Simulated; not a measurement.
Adsorption energy and surface dipole of F on the 1x1 (101) (indexed on the two-atom tetragonal cell) surface of TiAl (cut with top plane Al + Ti), one in a 2x1 cell, started at the site 'hollow Al-Ti-Ti over Al at depth 4.7 Å', worked from the runs' numbers; total energies count from the potentials' own zero.

Computed with r2SCAN, at the PBE geometry (plane waves to 500 eV, PAW).

Set-up: 17 atoms, 7.1 Å thick at the start under the adsorbate (thin: gaps and levels are the slab's own); mesh 5x6x1; 0.1 eV smearing; dipole correction on; single point; on the structure that PBE left under its start's symmetry; no spin, no spin-orbit, no U, no dispersion correction. At the end it is bonded to Al + 2 Ti. In PBE it is, or lies within 0.03 eV of, the lowest of the starts that converged; the order may differ at this level.

| quantity | value |
|---|---|
| slab with the adsorbate | -25171.022 eV |
| clean slab, same cell and mesh | -24358.957 eV |
| reference, ½ F2(g) | -806.853 eV |
| area of the cell | 27.99 Å² |
| change of the step from the bottom to the top vacuum level | -0.014 eV |

Task: What is the adsorption energy against this reference?

Result: E(slab + adsorbate) − E(slab) − E(reference) = -5.21 eV, so in this state the adsorbate is more stable than in the reference, at a coverage of 3.57 a nm².
